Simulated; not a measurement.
Crystal: AgBr (Fm-3m, rock salt, 2 atoms a cell, 24.2 Å³ an atom); both levels run on this one cell.

Complex bands along the normal of (111) by the program (plane waves, PAW, no spin-orbit coupling). r2SCAN gives a gap of 1.29 eV and a slowest mid-gap decay of 0.173 1/Å.

Task: What does PBE give on the same cell, and what does that do to the current through 2 nm?

Result: Gap 0.68 eV, κ = 0.122 1/Å. The mid-gap transmission through 2 nm changes by exp(2 × 20 × (0.173 − 0.122)) = a factor of 7.7 against r2SCAN.

The program is a code for electronic structure.
